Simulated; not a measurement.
Results of PBE0 (plane waves, PAW) for C (within 0.1 Å of Fmmm, No. 69, 4 atoms in the cell; start mp-568286; another form than the element's usual one).

Run with plane-wave cutoff 460 eV, 12×12×4 k mesh (along the axes of the cell as run), Fermi–Dirac smearing 0.01 eV, scalar-relativistic PAW data made under PBE.

The cell is the one relaxed with PBEsol. Conventional cell: a = 2.4590 Å, b = 4.2581 Å, c = 7.3503 Å, α = 90.00°, β = 90.00°, γ = 90.00°.

```xyz
4
Lattice="1.2295 -2.1291 0.0000 1.2295 2.1291 0.0000 0.0000 0.0000 7.3503" Properties=species:S:1:pos:R:3 pbc="T T T"
C      1.2295    -0.3548     5.5116
C      1.2295     0.3548     1.8387
C      1.2295    -1.7743     5.5116
C      1.2295     1.7743     1.8387
```

Problem. List the 10 lowest band energies at Γ above −25 eV (eV, relative to the highest filled level on the k mesh), grouping those that round alike.

Solution. At Γ: -22.47, -22.32, -9.82, -8.49, -4.25, -4.24 (×3), 4.46, 9.73.

The structure is a stack of flat, graphite-like carbon layers. Such stacks are semimetals, and hybrids can open a false gap in them on a finite k mesh, so the zero of energy here depends on the mesh; spacings between the levels at Γ don't depend on that zero.

Note: the run warned that its exchange threshold was loose for the stress; cell and atoms aren't relaxed at this level (pressure -2.8 GPa).

A start named mp-… is a Materials Project structure, which need not be a measured phase.

The program is a first-principles code.
